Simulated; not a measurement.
The reference is BN in the wurtzite structure (space group P6_3mc, No. 186; a = 2.541 Å, c = 4.203 Å). Axes: x lies along a and z along c of the hexagonal cell.

Method: PBEsol, spin-orbit coupling left out.

For the base:

| Property | Result |
|---|---|
| Valence-band top at Γ | 0.00, 0.00, -0.28 eV |

Now apply this change: the cell is compressed by 0.60 % along x with no lateral relaxation; the atoms relax in the strained cell.

### Question
How does this affect the stress?

### Answer
The stress (xx, yy, zz, yz, xz, xy; compression positive) comes out as (5.79, 0.84, 0.37, 0.00, 0.00, 0.00) GPa.

### Question
What does the calculation give for the valence-band top at Γ after the change?

### Answer
The valence-band top at Γ (three highest levels, from the VBM) changes from 0.00, 0.00, -0.28 eV to 0.00, -0.05, -0.33 eV.

The levels and masses belong to the bands next to the band gap. No phonon test of stability was made.
